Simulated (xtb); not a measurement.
xtb 6.7.1, GFN1-xTB: Ir(acac)(amdMe)2, 45 atoms. The geometry is a generated start, not checked to be a minimum at this level.

```yaml
run_flags: --grad
method: GFN1-xTB
"--acc": 1 (default)
"--etemp (K)": 300 (default)
basis_functions: 136
valence_electrons: 118
```

Charge 0 and multiplicity 1 are set for this test and not shown to be the ground state.

One run each on 1 thread. Values of broydamp tried: 0.02, 0.05, 0.1, 0.2, 0.4 (default), 0.6, 0.8, 1.

Task: Predict the course of the SCC iterations along this series.

Result: Fewest SCC iterations, within one of each other: 0.2 with 13, 0.4 (default) with 12. The count rises to 20 at 0.02. All converge to one solution.

| broydamp | SCC iterations | end |
|---|---|---|
| 0.02 | 20 | same solution |
| 0.05 | 19 | same solution |
| 0.1 | 16 | same solution |
| 0.2 | 13 | same solution |
| 0.4 (default) | 12 | same solution |
| 0.6 | 16 | same solution |
| 0.8 | 18 | same solution |
| 1 | 17 | same solution |
